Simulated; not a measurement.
Consider a 16-atom cell of (Ga,Nb)N started in the rock salt structure, site fractions Ga 0.625, Nb 0.375, short-range order -0.07 in the first shell of the mixed sites (0 is random, a negative value favours unlike neighbours), space group P1 at the end. Its start:

```xyz
16
Lattice="0.1354 4.4553 4.3829 4.4983 0.0942 4.4223 4.9870 4.9772 -0.3924" Properties=species:S:1:pos:R:3 pbc="T T T"
Ga     0.7737     0.7284    -0.8072
Ga     2.8739     2.8891     0.1054
Nb     2.0853    -0.0940     2.4170
Ga     5.0223     2.9249     1.6651
Nb    -0.0770     2.0575     2.4170
Ga     2.9414     5.0097     1.6317
Nb     2.2335     2.1816     4.2716
Ga     4.3243     4.2572     4.6338
N      2.0372     2.0263     2.2655
N      4.9322     4.9154     1.8742
N      4.3563     2.2460     4.5445
N      7.2291     4.9997     4.0766
N      2.3259     4.3081     4.5251
N      5.0431     7.1997     4.0638
N      4.3882     4.3393     6.6408
N      7.2353     7.1714     6.1515
```

Level of theory: PBE (plane waves to 420 eV, PAW). Scalar-relativistic, without spin–orbit coupling; the runs are not spin-polarised. Its k-point mesh 5×5×5, Fermi–Dirac width 0.05 eV.

Question: Predict the alloy's volume and bond lengths.

Answer: 
| Property | Result |
|---|---|
| volume per atom | 14.54 Å³ |
| N–Nb bonds | 2.173 Å on average, from 1.877 to 2.848 (18) |
| Ga–N bonds | 2.043 Å on average, from 1.937 to 2.189 (13) |
| check of the structure type | not passed: over a tenth of the atoms count other neighbours than the ideal type within 1.2 times their shortest bond (scaled by covalent radii), so no mixing enthalpy is given |
